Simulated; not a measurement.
Consider BaHfO₃ in the cubic perovskite structure (space group Pm-3m, No. 221; a = 4.206 Å). Axes: x, y, z lie along the cube axes.

(Cell as relaxed with PBE.)

Levels (PAW): PBE (420 eV, scalar-relativistic without spin-orbit coupling); PBEsol (420 eV, scalar-relativistic without spin-orbit coupling).

Each level relaxes its own structure.

```json
[
 {"base": "volume per atom", "PBE": "14.88 Å³", "PBEsol": "14.37 Å³"},
 {"base": "lattice parameter a", "PBE": "4.206 Å", "PBEsol": "4.158 Å"},
 {"base": "band gap", "PBE": "3.62 eV", "PBEsol": "3.58 eV"}
]
```

Now apply this change: uniaxial strain ε_zz = +0.80 %, all other strain components held at zero; the atoms relax in the strained cell.

| quantity | PBE | PBEsol |
|---|---|---|
| band gap | 3.58 eV | ? |
| smallest direct gap | 3.73 eV | ? |
| pressure (mean of the normal stresses, compression positive) | -1.20 GPa | ? |
| shift of the gap caused by the change | -0.04 eV | ? |

Question: Predict the PBEsol column.

Answer: 
- band gap, PBEsol: 3.54 eV
- smallest direct gap, PBEsol: 3.64 eV
- pressure (mean of the normal stresses, compression positive), PBEsol: -1.31 GPa
- shift of the gap caused by the change, PBEsol: -0.04 eV

PBE's band gap lies 0.04 eV above PBEsol's; PBE's smallest direct gap lies 0.09 eV above PBEsol's; PBE's pressure lies 0.11 GPa above PBEsol's; the two agree on the shift of the gap caused by the change. Neither level is exact; PBEsol is the comparison here, not a measurement.

Spin-orbit coupling, missing from the scalar runs, can matter with Hf. No phonon test of stability was made. The base started in P4mm and relaxed to Pm-3m at this level.
